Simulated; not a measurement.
H2O on monolayer 1H WS2, one in a 3x3 cell, energies for each (79.2 Å²). Energies are against H2O(g), without zero-point or thermal terms; each row is named by its start.

Host crystal: monolayer 1H WS2, with a band gap (PBE, scalar-relativistic without spin-orbit coupling).

Computed with PBE with D3(BJ) dispersion (plane waves to 420 eV, PAW).

Set-up: 30 atoms; mesh 2x2x1; 0.01 eV smearing; dipole correction on; 1 atoms held, the rest relaxed; each run with such symmetry as its start has; no spin, no spin-orbit, no U.

A negative adsorption energy means that the adsorbate is more stable on the surface than in its reference. Starts that drift may end in the same place. Heights count from the host atoms within 0.3 Å of the top one.

| starting site | E_ads (eV) | height (Å) | nearest host atom (Å) | bonded to | change of the vacuum step (eV) | lateral drift (Å) |
|---|---|---|---|---|---|---|
| top S | -0.17 | 2.92 | S 3.43 | none within bonding distance | 0.50 | 1.8 |
| over W at depth 1.6 Å | -0.16 | 2.97 | S 3.48 | none within bonding distance | 0.60 | 0.0 |
| hollow S-S-S | -0.17 | 2.92 | S 3.45 | none within bonding distance | 0.54 | 0.0 |
| bridge S-S (span 3.2 Å) | -0.16 | 2.96 | S 3.45 | none within bonding distance | 0.53 | 0.9 |
